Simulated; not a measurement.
A structure of (SiC)1/(AlN)3 wurtzite (0001) superlattice on AlN (SiC held in this type, which need not be the stable form) off equilibrium:

```xyz
8
Lattice="3.1302 0.0000 0.0000 -1.5651 2.7108 0.0000 0.0000 0.0000 10.0389" Properties=species:S:1:pos:R:3 pbc="T T T"
Si     0.0000     1.8072     0.0000
C      0.0000     1.8072     1.8885
Al     1.5651     0.9036     2.5110
N      1.5651     0.9036     4.3979
Al     0.0000     1.8072     5.0202
N      0.0000     1.8072     6.9072
Al     1.5651     0.9036     7.5294
N      1.5651     0.9036     9.4164
```

Calculation: PBE (plane waves to 420 eV, PAW). Spin–orbit coupling is left out. Its k-point mesh 9×9×3, Fermi–Dirac width 0.01 eV.

What forces act on the atoms (eV/Å, in the order given), and what is the pressure?


```json
[
 {"atom": "Si1", "Fx": "0.000", "Fy": "0.000", "Fz": "4.302"},
 {"atom": "C2", "Fx": "0.000", "Fy": "0.000", "Fz": "-3.214"},
 {"atom": "Al3", "Fx": "0.000", "Fy": "0.000", "Fz": "-0.095"},
 {"atom": "N4", "Fx": "0.000", "Fy": "0.000", "Fz": "1.748"},
 {"atom": "Al5", "Fx": "0.000", "Fy": "0.000", "Fz": "-1.605"},
 {"atom": "N6", "Fx": "0.000", "Fy": "0.000", "Fz": "1.582"},
 {"atom": "Al7", "Fx": "0.000", "Fy": "0.000", "Fz": "-2.051"},
 {"atom": "N8", "Fx": "0.000", "Fy": "0.000", "Fz": "-0.667"}
]
```

Pressure: 2.41 GPa.
